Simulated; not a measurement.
The reference is Ti₃Al (space group P6_3/mmc, No. 194).

```
CELL_PARAMETERS angstrom
      5.75564     0.00000     0.00000
     -2.87782     4.98453     0.00000
      0.00000     0.00000     4.65498
ATOMIC_POSITIONS crystal
  Ti 0.83025 0.66049 0.25000
  Ti 0.16975 0.83025 0.75000
  Ti 0.33951 0.16975 0.25000
  Ti 0.16975 0.33951 0.75000
  Ti 0.83025 0.16975 0.25000
  Ti 0.66049 0.83025 0.75000
  Al 0.33333 0.66667 0.25000
  Al 0.66667 0.33333 0.75000
```

Cartesian axes are those of the cell as printed.

Computed with PBE (PAW; 420 eV plane waves; without spin-orbit coupling).

Strains are applied to the cell and any free atomic positions relax; under biaxial strain the out-of-plane vector relaxes too.

One change was made to it. Results:

| quantity | base | after |
|---|---|---|
| shortest interatomic distance | 2.825 Å | 2.785 Å |
| energy relative to the base (free energy F) | 0 meV/atom | +4.7 meV/atom |
| pressure (mean of the normal stresses, compression positive) | 0.0 GPa | 2.3 GPa |

**Question.** Which change produced these results?
A) uniaxial strain ε_xx = −2.67 %
B) biaxial strain −4.07 %, plane normal [001], relaxed out of plane
C) biaxial strain −1.35 %, plane normal [001], relaxed out of plane

**Answer.** C, biaxial strain −1.35 %, plane normal [001], relaxed out of plane. For comparison, the energy relative to the base in the other runs: uniaxial strain ε_xx = −2.67 % gives +7.4 meV/atom; biaxial strain −4.07 %, plane normal [001], relaxed out of plane gives +47 meV/atom.

No phonon test of stability was made. The final runs are not spin-polarised.
